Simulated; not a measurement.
The reference is TaN in the rock salt structure (space group Fm-3m, No. 225; a = 4.417 Å). Axes: x, y, z lie along the cube axes.

Method: Kohn–Sham DFT with the PBE functional, run with PAW and 420 eV plane waves, spin-orbit coupling left out.

Before the change:

The pressure is 0.0 GPa.

Perturbation: the cell is stretched by 1.85 % along z with no lateral relaxation, atoms relaxed at fixed cell.

Q: Estimate the effect on the energy relative to the base.

A: The energy rises by 7.5 meV/atom.

Q: Predict the new pressure.

A: The pressure (mean of the normal stresses, compression positive) goes from zero to -5.5 GPa.

Without a gap, meshes like the base's 18×18×18 leave anisotropic stresses uncertain by several tenths of a GPa, and small strain energies with them. The cells carry an imposed strain or load. No phonon test of stability was made. All final runs are without spin polarisation. This is not the structure that TaN has at room temperature and ambient pressure.
